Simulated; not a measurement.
A run: TaC with a change (uniaxial strain ε_zz = −4.29 %); DFT with r2SCAN, PAW potentials and a 500 eV plane-wave cutoff, no spin-orbit coupling, earlier PAW set.

Input:

Input:
```yaml
crystal:
  lattice:
    - [0, 2.2314139559, 2.1356862972]
    - [2.2314139559, 0, 2.1356862972]
    - [2.2314139559, 2.2314139559, 0]
  atoms:
    - { symbol: C, position: [0, 0, 0] }
    - { symbol: Ta, position: [0.5, 0.5, 0.5] }
basis: { ecutwfc: 500, ecutrho_ratio: 4, xc_grid: 4, fft_grid_basis: typed }
kpoints: { mp_grid: { grid: [22, 22, 22] } }
hamiltonian:
  xc: r2scan
  dispersion: none
  pseudopotentials: { paw: { folder: ./paw }, kind: paw }
scf: { occupations: { method: fermi_dirac, width: 0.1 }, convergence: { dr2_threshold: 0.0000000002 } }
relax: { f_tol: 0.005, max_steps: 50 }
output: { forces: true, stress: true }
checkpoint: { write: state.ck, write_every: 1000 }
```

Output (explanatory and most iteration lines left out):

```
Relaxation: its limit of steps is 50 (relax.max_steps)
Pseudopotential: C, paw, valence charge 4
Pseudopotential: Ta, paw, valence charge 13
Crystal: 2 atoms, lattice volume = 21.268 Å³
Basis set: ecut = 500 eV, 535 PW (Γ), exchange–correlation on 96×96×96 points (64 copies of the dense FFT grid, shifted against one another)
Bands: 13, of which v1, the nominal top of the filled ones, is band 9 counted from 1 (8 counted from 0)
Symmetry: 16 space group operations
Space group: I4/mmm (ITA 139), of the structure as read, at distance tolerance 2.8e-5 Å
k-points: 834 of 10648
Functional: x = r2scan, c = r2scan; τ floored in thin density (d = 2e-4 eV/Å³)
SCF iter   1: F=—  HF=-10198.805894 eV  |F-HF|=—  |Δ(HF+E_count)|=         —  Δρ=1.09e-1  dr2=3.42e0  dr2_τ=5.01e-1  ethr=3.10e-3  ⟨swp⟩=5.2  Hψ=52818  notcnv=0
SCF iter   2: F=—  HF=-10198.133855 eV  |F-HF|=—  |Δ(HF+E_count)|=   6.72e-1  Δρ=4.12e-2  dr2=3.97e-1  dr2_τ=7.93e-2  ethr=3.10e-3  ⟨swp⟩=2.0  Hψ=24755  notcnv=0  defer=12
SCF 1 converged in 8 iterations: F = -10198.119998 eV  dr2 = 1.22e-10
relax step   1: F+E_penalty+E_count = -10198.11999808 eV  Δ(F+E_penalty+E_count) = +0.000e0 eV  max|allowed force component| = 1.302e-29 eV/Å  Δτ_max = 0.0000 Å  (8 SCF iters, accepted)
Crystal: 2 atoms, lattice volume = 21.268 Å³
SCF iter   1: F=—  HF=-10198.119998 eV  |F-HF|=—  |Δ(HF+E_count)|=         —  Δρ=7.33e-7  dr2=1.22e-10  dr2_τ=1.47e-11  ethr=1.00e-12  ⟨swp⟩=1.0  Hψ=59750  notcnv=0
SCF iter   2: F=-10198.119998 eV  HF=-10198.119998 eV  |F-HF|=3.64e-12  |Δ(HF+E_count)|=  1.09e-11  Δρ=4.07e-7  dr2=3.03e-11  dr2_τ=8.65e-12  ethr=1.00e-12  ⟨swp⟩=4.0  Hψ=32364  notcnv=0
SCF 2 converged in 2 iterations: F = -10198.119998 eV  dr2 = 3.03e-11
SCF converged after 2 iterations
Free energy (F): -10198.119998 eV
Internal energy: -10198.100668 eV  (E = F + TS)
E sigma→0 (E₀):  -10198.110333 eV
Entropy (-TS):   -0.019330 eV (-9.665 meV/atom)
Fermi energy:    20.840902 eV
--- Forces (eV/Å), atoms counted from 1 ---
  atom   1  C     -0.00000000     0.00000000     0.00000000
  atom   2  Ta     0.00000000     0.00000000    -0.00000000
--- Stress (GPa, compression-positive) ---
        6.383402       0.000000       0.000000
        0.000000       6.383402       0.000000
        0.000000       0.000000      40.769308
  P = ⅓ Tr σ = 17.8454 GPa (178.454 kbar)
--- Relaxed structure (1 steps of the walk, 1 accepted, 0 SCFs on fresh bases) ---
  atoms:
    - { symbol: C, position: [0.0, 0.0, 0.0] }
    - { symbol: Ta, position: [0.5, 0.5, 0.5] }
```

Stability against distortions was not tested. The final runs are not spin-polarised. The cell was made from TaC in the rock salt structure (space group Fm-3m, No. 225) by this change: uniaxial strain ε_zz = −4.29 %.
